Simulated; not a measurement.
Base system: NiP (space group Pbca, No. 61; a = 4.803 Å, b = 6.872 Å, c = 5.940 Å; non-magnetic).

Calculations: unnamed code, PBEsol, PAW, cutoff 420 eV, scalar-relativistic without spin-orbit coupling.

One change was made to it. Results:

```json
[
 {"quantity": "band gap", "base": "zero", "after": "zero"},
 {"quantity": "shortest interatomic distance", "base": "222.0 pm", "after": "218.5 pm"}
]
```

### Question
Which change produced these results?
(A) pressure 1.5 GPa
(B) pressure 0.3 GPa
(C) pressure 3 GPa
(D) pressure 10 GPa

### Answer
D, pressure 10 GPa. For comparison, the shortest interatomic distance in the other runs: pressure 0.3 GPa gives 221.9 pm; pressure 1.5 GPa gives 221.5 pm; pressure 3 GPa gives 220.9 pm.

Load acts through the strain it causes; cell and atoms are relaxed under it. Stability against distortions was not tested. No other phases were tried under pressure. Starting moments died away, wholly or in part, for the base; another magnetic solution may exist. The final runs are not spin-polarised.
